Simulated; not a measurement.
A computed series for Ru: pressure series

The reference is Ru in the hcp (Mg type) structure (space group P6_3/mmc, No. 194; a = 2.722 Å, c = 4.291 Å).

Cell and atoms are relaxed at each pressure.

Levels (PAW): PBE (420 eV, no SOC); r2SCAN (500 eV, no spin-orbit coupling); PBE+SOC (420 eV, with spin-orbit coupling).

Pressures by level, all at the geometries relaxed with PBE:

```csv
case,PBE,r2SCAN,PBE+SOC
base,0.0 GPa,-6.5 GPa,0.1 GPa
−2 GPa,-2.0 GPa,…,-1.9 GPa
0.3 GPa,0.3 GPa,…,0.4 GPa
0.7 GPa,0.7 GPa,…,0.8 GPa
3 GPa,3.0 GPa,-3.6 GPa,3.1 GPa
5 GPa,5.0 GPa,-1.6 GPa,5.1 GPa
7.5 GPa,7.5 GPa,0.9 GPa,7.6 GPa
10 GPa,10.0 GPa,…,10.1 GPa
```

What belongs in the blanks?


- −2 GPa, r2SCAN: -8.5 GPa
- 0.3 GPa, r2SCAN: -6.2 GPa
- 0.7 GPa, r2SCAN: -5.8 GPa
- 10 GPa, r2SCAN: 3.3 GPa

Higher levels are single points at the geometry relaxed with the first level. Differences between runs with and without spin-orbit coupling are approximate. Relaxations can't break the symmetry they start with, and stability was not tested.
